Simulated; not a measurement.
Structure of amorphous Al48O72 on monolayer 1H WS2 (0001) (periodic cell): The first 36 atoms are the crystal; the cell repeats, so the film has two interfaces. The lateral cell is the crystal's; the film's thickness and make-up were set by hand, and it can trade atoms with the crystal's faces. No test for moments was run.

The film was packed at random, melted and quenched on the CHGNet potential while the crystal's atoms were held, annealed with the faces free, and all was then relaxed with DFT. O atoms were pushed apart under 1.9 Å during the dynamics, to hinder bonds among them. The hot cell started wider than the set density and was brought back towards it in steps. It is the lowest in DFT energy of 4 quenches. It is a model cell: composition and starting density were chosen by hand. No dispersion term was used.

```yaml
crystal:
  lattice:
    - [9.56385, 0.00000, 0.00000]
    - [0.00000, 11.04338, 0.00000]
    - [0.00000, 0.00000, 20.86973]
  atoms:
    - { symbol: S, position: [0.11914, 0.07424, 0.01442] }
    - { symbol: S, position: [0.95352, 0.32414, 0.01528] }
    - { symbol: S, position: [0.11869, 0.57407, 0.01594] }
    - { symbol: S, position: [0.95304, 0.82341, 0.01487] }
    - { symbol: S, position: [0.45347, 0.07471, 0.01378] }
    - { symbol: S, position: [0.28595, 0.32474, 0.01458] }
    - { symbol: S, position: [0.45372, 0.57408, 0.01477] }
    - { symbol: S, position: [0.28572, 0.82337, 0.01418] }
    - { symbol: S, position: [0.78690, 0.07451, 0.01453] }
    - { symbol: S, position: [0.62059, 0.32455, 0.01491] }
    - { symbol: S, position: [0.78757, 0.57417, 0.01511] }
    - { symbol: S, position: [0.62116, 0.82368, 0.01418] }
    - { symbol: S, position: [0.12043, 0.07406, 0.16496] }
    - { symbol: S, position: [0.95329, 0.32381, 0.16577] }
    - { symbol: S, position: [0.12139, 0.57472, 0.16589] }
    - { symbol: S, position: [0.95312, 0.82526, 0.16542] }
    - { symbol: S, position: [0.45261, 0.07299, 0.16398] }
    - { symbol: S, position: [0.28712, 0.32322, 0.16514] }
    - { symbol: S, position: [0.45400, 0.57411, 0.16506] }
    - { symbol: S, position: [0.28750, 0.82502, 0.16439] }
    - { symbol: S, position: [0.78619, 0.07410, 0.16508] }
    - { symbol: S, position: [0.61947, 0.32392, 0.16492] }
    - { symbol: S, position: [0.78599, 0.57431, 0.16566] }
    - { symbol: S, position: [0.61950, 0.82483, 0.16462] }
    - { symbol: W, position: [0.95316, 0.15686, 0.09015] }
    - { symbol: W, position: [0.11998, 0.40654, 0.09058] }
    - { symbol: W, position: [0.95307, 0.65715, 0.09102] }
    - { symbol: W, position: [0.11957, 0.90682, 0.08969] }
    - { symbol: W, position: [0.28653, 0.15665, 0.08930] }
    - { symbol: W, position: [0.45305, 0.40683, 0.08981] }
    - { symbol: W, position: [0.28702, 0.65679, 0.09001] }
    - { symbol: W, position: [0.45347, 0.90676, 0.08866] }
    - { symbol: W, position: [0.61976, 0.15641, 0.08979] }
    - { symbol: W, position: [0.78714, 0.40710, 0.09038] }
    - { symbol: W, position: [0.62048, 0.65692, 0.08994] }
    - { symbol: W, position: [0.78684, 0.90704, 0.08976] }
    - { symbol: Al, position: [0.92920, 0.06549, 0.76750] }
    - { symbol: Al, position: [0.36335, 0.33366, 0.38880] }
    - { symbol: Al, position: [0.99860, 0.86552, 0.36962] }
    - { symbol: Al, position: [0.04667, 0.52267, 0.84202] }
    - { symbol: Al, position: [0.80324, 0.57256, 0.74688] }
    - { symbol: Al, position: [0.23718, 0.91866, 0.50525] }
    - { symbol: Al, position: [0.49334, 0.58090, 0.34148] }
    - { symbol: Al, position: [0.79392, 0.57443, 0.57608] }
    - { symbol: Al, position: [0.41736, 0.90306, 0.63907] }
    - { symbol: Al, position: [0.57939, 0.16002, 0.60411] }
    - { symbol: Al, position: [0.74483, 0.86112, 0.79340] }
    - { symbol: Al, position: [0.30498, 0.65682, 0.44792] }
    - { symbol: Al, position: [0.33113, 0.84729, 0.34926] }
    - { symbol: Al, position: [0.27510, 0.09360, 0.72374] }
    - { symbol: Al, position: [0.01222, 0.15074, 0.48875] }
    - { symbol: Al, position: [0.81881, 0.33213, 0.82581] }
    - { symbol: Al, position: [0.19246, 0.39347, 0.50711] }
    - { symbol: Al, position: [0.22649, 0.59791, 0.59117] }
    - { symbol: Al, position: [0.56423, 0.37907, 0.78653] }
    - { symbol: Al, position: [0.02670, 0.40229, 0.61749] }
    - { symbol: Al, position: [0.05917, 0.83636, 0.80744] }
    - { symbol: Al, position: [0.10387, 0.89363, 0.65204] }
    - { symbol: Al, position: [0.59667, 0.09151, 0.79605] }
    - { symbol: Al, position: [0.83494, 0.04216, 0.39754] }
    - { symbol: Al, position: [0.51855, 0.05034, 0.34197] }
    - { symbol: Al, position: [0.74163, 0.98772, 0.66043] }
    - { symbol: Al, position: [0.92186, 0.84588, 0.52525] }
    - { symbol: Al, position: [0.53289, 0.48069, 0.48887] }
    - { symbol: Al, position: [0.68294, 0.96816, 0.50773] }
    - { symbol: Al, position: [0.86508, 0.37491, 0.47518] }
    - { symbol: Al, position: [0.30985, 0.46915, 0.80300] }
    - { symbol: Al, position: [0.18693, 0.09961, 0.38012] }
    - { symbol: Al, position: [0.25406, 0.69861, 0.84900] }
    - { symbol: Al, position: [0.14375, 0.65318, 0.32582] }
    - { symbol: Al, position: [0.00538, 0.62400, 0.46477] }
    - { symbol: Al, position: [0.59776, 0.30671, 0.31666] }
    - { symbol: Al, position: [0.51462, 0.74283, 0.53496] }
    - { symbol: Al, position: [0.38165, 0.66798, 0.69314] }
    - { symbol: Al, position: [0.10081, 0.64603, 0.70905] }
    - { symbol: Al, position: [0.64265, 0.20636, 0.45392] }
    - { symbol: Al, position: [0.09079, 0.26482, 0.75142] }
    - { symbol: Al, position: [0.34983, 0.36039, 0.65644] }
    - { symbol: Al, position: [0.82431, 0.53837, 0.34505] }
    - { symbol: Al, position: [0.41731, 0.88953, 0.80126] }
    - { symbol: Al, position: [0.64752, 0.72269, 0.67762] }
    - { symbol: Al, position: [0.55914, 0.63725, 0.81702] }
    - { symbol: Al, position: [0.93360, 0.16096, 0.63650] }
    - { symbol: Al, position: [0.65948, 0.80331, 0.38115] }
    - { symbol: O, position: [0.04957, 0.31519, 0.47366] }
    - { symbol: O, position: [0.20152, 0.36681, 0.58984] }
    - { symbol: O, position: [0.62276, 0.82314, 0.47067] }
    - { symbol: O, position: [0.66600, 0.36592, 0.47851] }
    - { symbol: O, position: [0.86876, 0.98815, 0.47910] }
    - { symbol: O, position: [0.64988, 0.05257, 0.40746] }
    - { symbol: O, position: [0.89722, 0.68280, 0.53549] }
    - { symbol: O, position: [0.06166, 0.70256, 0.85403] }
    - { symbol: O, position: [0.24488, 0.24143, 0.69710] }
    - { symbol: O, position: [0.54953, 0.62528, 0.73022] }
    - { symbol: O, position: [0.92625, 0.22012, 0.79656] }
    - { symbol: O, position: [0.59830, 0.93613, 0.82962] }
    - { symbol: O, position: [0.47154, 0.58768, 0.42656] }
    - { symbol: O, position: [0.14691, 0.39011, 0.79668] }
    - { symbol: O, position: [0.81491, 0.88460, 0.36014] }
    - { symbol: O, position: [0.36234, 0.39420, 0.47071] }
    - { symbol: O, position: [0.54869, 0.01784, 0.64498] }
    - { symbol: O, position: [0.66947, 0.64930, 0.34638] }
    - { symbol: O, position: [0.75511, 0.14831, 0.62803] }
    - { symbol: O, position: [0.84025, 0.20410, 0.44232] }
    - { symbol: O, position: [0.23236, 0.54229, 0.87326] }
    - { symbol: O, position: [0.74206, 0.06089, 0.74668] }
    - { symbol: O, position: [0.98027, 0.56885, 0.76091] }
    - { symbol: O, position: [0.34508, 0.67700, 0.32091] }
    - { symbol: O, position: [0.97981, 0.29723, 0.67859] }
    - { symbol: O, position: [0.11696, 0.09473, 0.76741] }
    - { symbol: O, position: [0.45193, 0.42390, 0.32611] }
    - { symbol: O, position: [0.32805, 0.01673, 0.34713] }
    - { symbol: O, position: [0.35594, 0.52912, 0.64360] }
    - { symbol: O, position: [0.62286, 0.58856, 0.53863] }
    - { symbol: O, position: [0.06886, 0.55158, 0.64167] }
    - { symbol: O, position: [0.52111, 0.87739, 0.33950] }
    - { symbol: O, position: [0.87883, 0.42926, 0.56199] }
    - { symbol: O, position: [0.74006, 0.40368, 0.32289] }
    - { symbol: O, position: [0.25660, 0.98420, 0.66163] }
    - { symbol: O, position: [0.29711, 0.82065, 0.43597] }
    - { symbol: O, position: [0.77697, 0.61048, 0.66094] }
    - { symbol: O, position: [0.49825, 0.49203, 0.83975] }
    - { symbol: O, position: [0.26288, 0.62062, 0.75914] }
    - { symbol: O, position: [0.76852, 0.90280, 0.57860] }
    - { symbol: O, position: [0.97137, 0.60874, 0.31001] }
    - { symbol: O, position: [0.73490, 0.84692, 0.70789] }
    - { symbol: O, position: [0.48617, 0.28862, 0.61589] }
    - { symbol: O, position: [0.15943, 0.59885, 0.40570] }
    - { symbol: O, position: [0.41302, 0.38554, 0.74241] }
    - { symbol: O, position: [0.73380, 0.42894, 0.76560] }
    - { symbol: O, position: [0.22773, 0.73249, 0.64471] }
    - { symbol: O, position: [0.04887, 0.80263, 0.72216] }
    - { symbol: O, position: [0.39333, 0.89757, 0.55020] }
    - { symbol: O, position: [0.52336, 0.75727, 0.62018] }
    - { symbol: O, position: [0.02492, 0.15931, 0.56858] }
    - { symbol: O, position: [0.00118, 0.78729, 0.44497] }
    - { symbol: O, position: [0.42397, 0.82900, 0.72091] }
    - { symbol: O, position: [0.41718, 0.06109, 0.77641] }
    - { symbol: O, position: [0.13126, 0.54825, 0.51788] }
    - { symbol: O, position: [0.17093, 0.05796, 0.46563] }
    - { symbol: O, position: [0.08866, 0.88344, 0.56244] }
    - { symbol: O, position: [0.01270, 0.03513, 0.36520] }
    - { symbol: O, position: [0.59904, 0.11283, 0.52150] }
    - { symbol: O, position: [0.14275, 0.81771, 0.32378] }
    - { symbol: O, position: [0.21951, 0.25097, 0.36881] }
    - { symbol: O, position: [0.88179, 0.51614, 0.42961] }
    - { symbol: O, position: [0.23631, 0.86662, 0.82664] }
    - { symbol: O, position: [0.43920, 0.73983, 0.84836] }
    - { symbol: O, position: [0.63590, 0.24537, 0.82463] }
    - { symbol: O, position: [0.73652, 0.69277, 0.80639] }
    - { symbol: O, position: [0.58632, 0.15716, 0.28697] }
    - { symbol: O, position: [0.51567, 0.24216, 0.39393] }
    - { symbol: O, position: [0.35503, 0.65545, 0.52936] }
    - { symbol: O, position: [0.90334, 0.43957, 0.87233] }
    - { symbol: O, position: [0.95230, 0.01275, 0.67585] }
    - { symbol: O, position: [0.90961, 0.92845, 0.81675] }
```

Method: PBE, scalar-relativistic without spin-orbit coupling (plane waves to 420 eV, PAW). Sampling: a 3×2×1 Γ-centred mesh; Fermi-Dirac width 0.05 eV; no spin polarisation. On the 2D mesh stress components reach 2.2 GPa and force components 0.17 eV/Å. The crystal spans z = 0.3 to 3.5 Å (c = 20.9 Å).

The simulated quench (nominally 330 K/ps over its main leg) is rapid and tends to freeze in more defects than a deposited or slowly cooled glass has. One small periodic cell is one sample of the glass; other quenches scatter about these values.

log10 of the states by slice (weights in the atoms' Voronoi cells, binned by the atoms' height, so slices without atoms are blank; states per eV and 1 Å slice, plus 0.01; Gaussian width 0.15 eV), x = z in Å, y = E - EF in eV:

```
|670600676666565577400|
|770700666666554566400|
|780700666665554566300|
|880800665565454566300|
|780700665665454455300|
|780700665555443455200|
|780700554444343455300|
|890800554544343455300|
|890800555544343355300|
|890800554443332344200|
|890800443433221223200|
|890800443332221123200|
|890800543322111124200|
|780700431110000023200|
|670600320000000002100|
|350300000000000000000|
|020000000000000000000|
|000000000000000000000|
|000000000000000000000|
|000000000000000000000|
|020000000000000000000|
|460400100000000000100|
|670600311000000002200|
|780600311000001112200|
|780700311112225543400|
|890800533335556655700|
|780700755557776767700|
|870800865667886777700|
|870800876768786777700|
|880800876768787887700|
|980900787878687888600|
|880800787878687888600|
|880800787878787888600|
|770700777878787888600|
|880800787878787888600|
|980900887878787888600|
|880800887877787888600|
|870700887877787788600|
|880800787878787788600|
|980900787878787788500|
|880800787877687788500|
|870800787877687788500|
|770700777877687788500|
```
Scale: ten equal steps from -2.000 (start of '0') to 1.504 (end of '9'), in the order '0123456789'; x runs from 0.497 to 20.4, y from -6.00 (bottom) to 4.50 (top).

Summed from the Fermi level, the states in the middle of each layer pass 0.03 per atom at these energies. Crystal: -0.9 and +1.1 eV; film: -1.9 and +2.9 eV. So the film's filled states set in 1.0 eV below the crystal's and its empty ones 1.8 eV above (a negative value turns the sense). These are onsets in a thin model, which defect states and tails can set, and only a guide to the band offsets. Semilocal gaps of insulators fall short by up to several eV, and these onsets with them.
